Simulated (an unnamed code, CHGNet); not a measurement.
For LaC₂ (I4/mmm, No. 139), the machine-learned potential CHGNet 0.3.0 (trained on PBE and PBE+U data) gives:

equilibrium lattice constant a: 3.938 Å
lattice parameter c: 6.579 Å

Task: What does r²SCAN (PAW; the unnamed code) give for the same quantities?

Result: 
- lattice constant a: 3.954 Å (goes up by 0.4 %)
- lattice parameter c: 6.575 Å (drops by 0.1 %)

Changes are worked out from the printed values.

Unless a cell is named, each level is at its own relaxed cell (CHGNet 0.3.0 17.01, r²SCAN 17.13 Å³/atom).

The unnamed code's density-functional and Hartree–Fock values are scalar-relativistic unless marked +SOC, with PAW data made under PBE.
